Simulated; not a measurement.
Unnamed-code run on KNbO3 (P4mm, 5 atoms in the cell): self-consistent single point.

Computed with LDA (PW92), default PAW files made with PBE (plane waves; the unnamed code).

The change in words: lattice scaled by 1.03; basis.ecutwfc: 420 eV → 250 eV. Reference geometry:
```
KNbO3
1.0
    3.97966     0.00000     0.00000
    0.00000     3.97966     0.00000
    0.00000     0.00000     4.07618
K Nb O
1 1 3
Direct
  0.50000   0.50000   0.49995
  0.00000   0.00000   0.01492
  0.50000   0.00000   0.97414
  0.00000   0.50000   0.97414
  0.00000   0.00000   0.47165
```

Reference input (self-consistent single point, DFT, LDA (PW92), plane waves, default PAW files made with PBE): basis.ecutwfc = 420 eV; kpoints.mp_grid.grid = 4 4 4; hamiltonian.xc = lda; hamiltonian.pseudopotentials = {kind: paw} (the program's default PAW files); scf.occupations.method = fixed. This run's input differs from it in these lines:

Unnamed-code input:
```diff
@@ -2,5 +2,5 @@
   lattice:
-    - [3.979662, 0.000000, 0.000000]
-    - [0.000000, 3.979662, 0.000000]
-    - [0.000000, 0.000000, 4.076175]
+    - [4.099052, 0.000000, 0.000000]
+    - [0.000000, 4.099052, 0.000000]
+    - [0.000000, 0.000000, 4.198460]
   atoms:
@@ -12,3 +12,3 @@
 basis:
-  ecutwfc: 420.0
+  ecutwfc: 250.0
 kpoints:
```

Output, abridged:

```
SCF iter   1: F=—  HF=-7603.865140 eV  |F-HF|=—  |Δ(HF+E_count)|=         —  Δρ=6.63e-2  dr2=1.68e0  ethr=1.77e-3  ⟨swp⟩=4.0  Hψ=1855  notcnv=0  defer=36
all-band conjugate gradients solve this SCF's bands
preconditioner: auto → Resta (q_TF=auto, 2.482 Å⁻¹)
SCF iter   2: F=—  HF=-7603.488157 eV  |F-HF|=—  |Δ(HF+E_count)|=   3.77e-1  Δρ=2.40e-2  dr2=4.10e-1  ethr=1.77e-3  ⟨swp⟩=2.0  Hψ=918  notcnv=0  defer=36
   [... lines left out ...]
SCF iter   5: F=—  HF=-7603.407042 eV  |F-HF|=—  |Δ(HF+E_count)|=   5.04e-5  Δρ=1.19e-3  dr2=8.42e-4  ethr=3.22e-6  ⟨swp⟩=2.0  Hψ=732  notcnv=0  defer=51
SCF iter   6: F=—  HF=-7603.406910 eV  |F-HF|=—  |Δ(HF+E_count)|=   1.31e-4  Δρ=2.81e-4  dr2=7.51e-5  ethr=2.11e-6  ⟨swp⟩=1.9  Hψ=656  notcnv=0  defer=26
SCF iter   7: F=—  HF=-7603.406895 eV  |F-HF|=—  |Δ(HF+E_count)|=   1.52e-5  Δρ=6.20e-5  dr2=3.54e-6  ethr=1.88e-7  ⟨swp⟩=2.2  Hψ=606  notcnv=0  defer=18
SCF iter   8: F=-7603.406895 eV  HF=-7603.406895 eV  |F-HF|=1.76e-8  |Δ(HF+E_count)|=   9.29e-8  Δρ=8.69e-6  dr2=8.24e-8  ethr=2.50e-10  ⟨swp⟩=8.0  Hψ=2246  notcnv=0
SCF 1 converged in 8 iterations: F = -7603.406895 eV  dr2 = 8.24e-8
Free energy (F): -7603.406895 eV
Internal energy: -7603.406895 eV  (E = F + TS)
E sigma→0 (E₀):  -7603.406895 eV
Fermi energy:    6.879874 eV
--- Forces (eV/Å), atoms counted from 1 ---
  atom   1  K      0.00000000    -0.00000000     0.15423714
  atom   2  Nb     0.00000000    -0.00000000     0.94549311
  atom   3  O      0.00000000     0.00000000     0.19225776
  atom   4  O      0.00000000     0.00000000     0.19225776
  atom   5  O     -0.00000000    -0.00000000    -1.48432203
--- Stress (GPa, compression-positive) ---
      -23.526275       0.000000      -0.000000
        0.000000     -23.526275       0.000000
       -0.000000       0.000000     -20.633819
  P = ⅓ Tr σ = -22.5621 GPa (-225.621 kbar)
  The stress holds the Pulay correction. Without it, at fixed plane waves, as pw.x and ABINIT print it: P = -84.2530 GPa
```

The run converged in 8 iterations. Against the reference run the free energy goes up by 1.37 eV/atom, the pressure goes from -6.08 to -22.56 GPa, the largest force goes from 0.164 to 1.484 eV/Å and the gap on the mesh goes from 1.524 to 1.334 eV.

The starting cell comes from a database of computed structures (which also holds hypothetical and non-ambient phases and stackings), without a prior relaxation at this level. Its lattice was rescaled by a random factor within 2.5 % of one. For this run, on top of that: lattice scaled by 1.03. The unnamed code's pressure includes its estimate of the finite-basis (Pulay) stress. Without the estimate this run gives -84.25 GPa. The cutoff of 250 eV lies below the one recommended for these files, and the large Pulay term shows how far the basis is from complete. The changes in energy, forces and pressure therefore mix the effect of the larger cell with a large basis-set error, and aren't the response to the stretch alone.
